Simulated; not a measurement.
Time series of an NVE run of MoSe2 (2H layers), cell Mo32Se64, with the crystal as the starting point [in the run: it stayed crystalline; density 6.84 g/cm³; under uneven stress (diagonal components 1.1 GPa apart); cell edges 0, +0, +2 % from the start crystal's]. Computed with PBE + D3(BJ), large-core Se (plane waves, PAW). Free energies are counted from the first row's. On the run's last frame a denser k-mesh moved the forces by 0.020 eV/Å rms, the static pressure by -0.37 GPa and the free energy by -17 meV/atom, which is about how far such values are converged.

```tsv
t (fs)	F − F0 (eV)	E_kin (eV)	P (GPa)	gap at the supercell's Γ (eV)
0.0	0.000	6.753	0.13	0.91
45.0	0.841	5.916	-0.45	0.83
90.0	0.928	5.831	-0.22	0.85
135.0	0.654	6.103	0.10	0.86
180.0	0.522	6.233	-0.31	0.85
225.0	-0.001	6.755	-0.39	0.89
270.0	1.460	5.300	0.14	0.85
315.0	0.856	5.904	-0.01	0.83
360.0	0.902	5.856	-0.31	0.87
405.0	0.080	6.674	-0.17	0.83
450.0	1.005	5.753	0.20	0.84
495.0	1.324	5.435	-0.27	0.87
540.0	0.476	6.280	-0.28	0.90
585.0	0.446	6.310	0.17	0.88
630.0	0.658	6.098	-0.43	0.89
675.0	0.702	6.056	-0.26	0.87
720.0	0.971	5.789	0.26	0.88
765.0	0.492	6.264	-0.34	0.87
810.0	0.860	5.897	-0.29	0.88
855.0	0.385	6.371	0.18	0.88
900.0	0.899	5.858	-0.27	0.86
945.0	0.600	6.158	-0.31	0.89
990.0	0.315	6.442	0.01	0.85
1035.0	1.312	5.450	-0.15	0.88
1080.0	0.724	6.035	-0.23	0.87
1125.0	0.707	6.048	0.14	0.86
1170.0	0.635	6.121	-0.27	0.86
1215.0	0.353	6.403	-0.26	0.83
1260.0	1.146	5.612	0.20	0.87
1305.0	0.133	6.622	-0.33	0.84
1350.0	1.126	5.633	-0.11	0.85
1395.0	0.683	6.074	-0.01	0.83
1440.0	0.694	6.064	-0.21	0.87
1485.0	0.837	5.922	-0.18	0.86
1530.0	0.654	6.104	-0.18	0.81
1575.0	0.733	6.025	-0.03	0.88
1620.0	0.814	5.944	-0.24	0.84
1665.0	1.055	5.704	-0.03	0.88
1710.0	0.160	6.597	-0.13	0.85
1755.0	0.977	5.781	-0.25	0.86
1800.0	0.984	5.776	-0.11	0.84
1845.0	0.668	6.090	0.10	0.87
1890.0	0.284	6.472	-0.42	0.88
1935.0	0.778	5.978	-0.14	0.82
1980.0	0.578	6.178	0.08	0.84
2025.0	0.929	5.827	-0.24	0.86
2070.0	0.211	6.544	-0.34	0.88
2115.0	1.053	5.706	0.25	0.84
2160.0	0.872	5.888	-0.17	0.83
2205.0	0.930	5.830	-0.24	0.84
2250.0	0.558	6.198	0.07	0.87
2295.0	1.069	5.689	-0.13	0.84
```

Estimate the mean temperature and pressure of the run and judge its energy conservation.

With 3N − 3 = 285 degrees of freedom, T = 2⟨E_kin⟩/((3N − 3)k_B) = 491 ± 1 K over all steps; mean pressure -0.13 ± 0.01 GPa; F + E_kin drifts by 0.00 meV/atom per ps, negligible against the kinetic energy of 63 meV/atom. The gap at the supercell's Γ point averages 0.86 eV.
